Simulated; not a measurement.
Adsorption energy and surface dipole of Cl on the 1x1 (0001) surface of W2C (cut with top plane 3 W), one in a 1x1 cell, started at the site 'top W', worked from the runs' numbers; total energies count from the potentials' own zero.

Host crystal: W2C, a metal or without a clear band gap (PBE).

These are PBE (plane waves to 420 eV, PAW) values and carry that method's errors.

Set-up: 18 atoms, 7.0 Å thick at the start under the adsorbate (thin: gaps and levels are the slab's own); mesh 6x6x1; 0.1 eV smearing; dipole correction on; 8 atoms held, the rest relaxed; start symmetry kept, larger cells not searched; no spin, no spin-orbit, no U, no dispersion correction. At the end it is bonded to 3 W. In PBE it is, or lies within 0.03 eV of, the lowest of the starts that converged.

| quantity | value |
|---|---|
| slab with the adsorbate | -126946.049 eV |
| clean slab, same cell and mesh | -125863.580 eV |
| reference, ½ Cl2(g) | -1079.444 eV |
| area of the cell | 23.80 Å² |
| change of the step from the bottom to the top vacuum level | -0.661 eV |

Task: What is the adsorption energy against this reference?

Result: E(slab + adsorbate) − E(slab) − E(reference) = -3.03 eV, so in this state the adsorbate is more stable than in the reference, at a coverage of 4.20 a nm².

Task: What dipole does adsorption add to the slab along the outward normal (Helmholtz relation, ε₀ = 0.005526 e/(V·Å))?

Result: p = −ε₀·A·ΔV = 0.087 e·Å = 0.42 D; its positive end points to the vacuum, which lowers the vacuum level.
